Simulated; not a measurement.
Reference: BAs (F-43m), r2SCAN with spin-orbit coupling, rigid bands (plane waves, PAW); axes and stresses refer to this cell.

```yaml
crystal:
  lattice:
    - [0.00000, 2.38394, 2.38394]
    - [2.38394, 0.00000, 2.38394]
    - [2.38394, 2.38394, 0.00000]
  atoms:
    - { symbol: B, position: [0.00000, 0.00000, 0.00000] }
    - { symbol: As, position: [0.25000, 0.25000, 0.25000] }
```

- electron conductivity mass: 0.30 mₑ
- hole conductivity mass: 0.32 mₑ
- Seebeck coefficient, p-type 1e19 cm⁻³: 238 μV/K

```json
[
 {"Change": "biaxial stress in (110) of -6.4 GPa (compression positive)", "electron conductivity mass": "0.30 mₑ", "hole conductivity mass": "___", "Seebeck coefficient, p-type 1e19 cm⁻³": "176 μV/K"},
 {"Change": "uniaxial stress along [110] of -3.2 GPa (compression positive)", "electron conductivity mass": "___", "hole conductivity mass": "0.33 mₑ", "Seebeck coefficient, p-type 1e19 cm⁻³": "219 μV/K"},
 {"Change": "uniaxial stress along [110] of -9.6 GPa (compression positive)", "electron conductivity mass": "0.34 mₑ", "hole conductivity mass": "0.28 mₑ", "Seebeck coefficient, p-type 1e19 cm⁻³": "163 μV/K"},
 {"Change": "uniaxial stress along [110] of 3.2 GPa (compression positive)", "electron conductivity mass": "0.30 mₑ", "hole conductivity mass": "0.29 mₑ", "Seebeck coefficient, p-type 1e19 cm⁻³": "___"},
 {"Change": "uniaxial stress along [111] of -16 GPa (compression positive)", "electron conductivity mass": "0.34 mₑ", "hole conductivity mass": "___", "Seebeck coefficient, p-type 1e19 cm⁻³": "195 μV/K"},
 {"Change": "uniaxial stress along [111] of -22.4 GPa (compression positive)", "electron conductivity mass": "0.35 mₑ", "hole conductivity mass": "0.31 mₑ", "Seebeck coefficient, p-type 1e19 cm⁻³": "194 μV/K"}
]
```

Some entries are withheld; supply them.


- biaxial stress in (110) of -6.4 GPa (compression positive), hole conductivity mass: 0.26 mₑ
- uniaxial stress along [110] of -3.2 GPa (compression positive), electron conductivity mass: 0.30 mₑ
- uniaxial stress along [110] of 3.2 GPa (compression positive), Seebeck coefficient, p-type 1e19 cm⁻³: 207 μV/K
- uniaxial stress along [111] of -16 GPa (compression positive), hole conductivity mass: 0.31 mₑ

Masses are for dilute carriers at 300 K, harmonic means over directions unless an axis is named. Seebeck coefficients are for the stated density at 300 K, with one relaxation time for all states and whether or not that doping can be reached. Stresses and pressures are the targets of the relaxation.  The structure type is held under load, also where the real crystal would transform.
